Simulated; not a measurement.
Base system: CrCuO2 (space group R-3m, No. 166; a = 3.013 Å, c = 17.112 Å (hexagonal axes); ferromagnetic).

The change: a hydrostatic pressure of 9 GPa.

All numbers come from an electronic-structure code, PBE, PAW, cutoff 420 eV, no SOC.

Base, band edges from the VBM (valence, conduction): Γ -0.74, 1.45; F -0.16, 1.80; S₂ -0.02, 2.09; S₀ -0.02, 2.09; L -0.41, 1.21; H₀ -0.01, 2.10; H₂ -0.01, 2.10; T -0.24, 1.89 eV.

Q: Give the band edges at the high-symmetry points of the new zone, measured from its valence-band maximum.

A: 
```tsv
point	valence edge (eV)	conduction edge (eV)
Γ	-0.89	1.29
T	-0.28	1.78
H₂	-0.01	2.07
H₀	-0.01	2.07
L	-0.34	0.98
S₀	-0.01	2.06
S₂	-0.01	2.06
F	-0.16	1.61
```

The gap is 0.98 eV, indirect, S₂–F (13 % along) → L.

Load acts through the strain it causes; cell and atoms are relaxed under it. No phonon test of stability was made. Competing high-pressure phases were not computed. No Hubbard U is applied and the magnetic state is the run's own (CrCuO2 ferromagnetic); other magnetic orders, which need larger cells, were not tried and can change the gap. A gap here joins edges of opposite spin (a spin-flip gap).
